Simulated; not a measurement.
Subject: the surface energy of the Cu(100) slab, the mean of its two faces. Reaction: 7 Cu (fcc) → cell A.

Cell A: a slab of Cu (fcc, Fm-3m) cut along (100), 7 atoms, square cell of 2.57 Å (6.6 Å²), symmetry P4/mmm, 10.8 Å thick under 16 Å of vacuum, in-plane vectors held at the crystal's; planes from bottom to top: Cu × 7; all atoms within 0.5 Å of the crystal's sites, so no reconstruction; spin state with PBE: run without spin, k-point mesh 18×18×1.
```xyz
7
Lattice="2.5667 0.0000 0.0000 0.0000 2.5667 0.0000 0.0000 0.0000 26.8895" Properties=species:S:1:pos:R:3 pbc="T T T"
Cu     0.0000     0.0000     8.0480
Cu     1.2833     1.2833     9.8054
Cu     0.0000     0.0000    11.6279
Cu     1.2833     1.2833    13.4448
Cu     0.0000     0.0000    15.2616
Cu     1.2833     1.2833    17.0842
Cu     0.0000     0.0000    18.8415
```

Reference: Cu (fcc, Fm-3m), 1 atom in the cell, a perfect crystal on lattice vectors that match the other cells'; spin state with PBE: run without spin, k-point mesh 18×18×25 on the run's own vectors.

Computed with an electronic-structure code (plane waves, PAW), the program's default PAW set, cutoff 500 eV. The structures are at rest with PBE, within the held lattices; other levels are single points on them. Neutral cells; Fermi-Dirac smearing of at most 0.10 eV in the solids, energies taken to zero width. The lattices are those relaxed with PBE, so at other levels the solids can be strained. A dispersion term (D3(BJ), or D4 for r2SCAN) was computed beside these levels and is taken off wherever the name lacks it. No zero-point or thermal terms. The structures are the rest points that the relaxations reached, not proven lowest. Values are for these cell sizes.

Predict the value from r2SCAN.

1.74 J/m², for 7 Cu (fcc) → cell A.

The program is a quantum-chemistry and plane-wave code.
